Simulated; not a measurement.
Consider GaSe in the beta-GaS type structure (space group P6_3/mmc, No. 194; a = 3.705 Å, c = 15.508 Å; layered, stacked along the Cartesian z axis).

Calculations: DFT with PBEsol-D3(BJ), PAW potentials and a 420 eV plane-wave cutoff, no spin-orbit coupling.

For the base:

The band gap comes out as 0.82 eV and the volume per atom is 23.04 Å³.

Now apply this change: full substitution Ga → Ge; the structure is relaxed again.

Tabulated Pauling electronegativity and covalent radius: Ga 1.81, 1.22 Å; Ge 2.01, 1.20 Å.

**Question.** Estimate the effect on the band gap and volume per atom.

**Answer.** The band gap becomes zero (base: 0.82 eV); the volume per atom increases by 3.19 Å³, from 23.04 Å³ to 26.23 Å³.

No phonon test of stability was made. As relaxed here, GeSe is a hypothetical phase, not in the database extracts checked. The final runs are not spin-polarised. GeSe kept the space group P6_3/mmc on relaxing, but its c axis stretched to 19.00 Å and the metal–metal bonds of the parent broke, so each Ge is bonded to three Se only and the parent's structure type is lost. Distortions to lower symmetry were not tried. Gaps under 0.05 eV, about the width of the smearing, are given as zero. The zero or small gap of GeSe can change with the level of theory.
